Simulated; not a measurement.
Take Na3Sb (space group P6_3/mmc, No. 194) as the base.

```
CELL_PARAMETERS angstrom
      5.31225     0.00000     0.00000
     -2.65612     4.60054     0.00000
      0.00000     0.00000     9.45285
ATOMIC_POSITIONS crystal
  Sb 0.33333 0.66667 0.25000
  Sb 0.66667 0.33333 0.75000
  Na 0.00000 0.00000 0.25000
  Na 0.00000 0.00000 0.75000
  Na 0.33333 0.66667 0.58243
  Na 0.66667 0.33333 0.08243
  Na 0.33333 0.66667 0.91757
  Na 0.66667 0.33333 0.41757
```

Cartesian axes are those of the cell as printed.

The values are results of PBEsol (PAW, no SOC), not measurements.

The change: an isotropic linear strain of +1.50 %, atoms relaxed at fixed cell.

Q: Predict the stress tensor and what it implies for the stiffness.

A: Stress of the strained cell less that of the base (GPa, compression positive):
```
  -0.85    0.00    0.00
   0.00   -0.85    0.00
   0.00    0.00   -0.78
```

Then B = −ΔP/(ΔV/V₀) with ΔV/V₀ = 0.0457 gives secant stiffness values (nonlinear terms included at this strain): B (at held cell shape, above the free-shape value) ≈ 18 GPa.

No phonon test of stability was made.
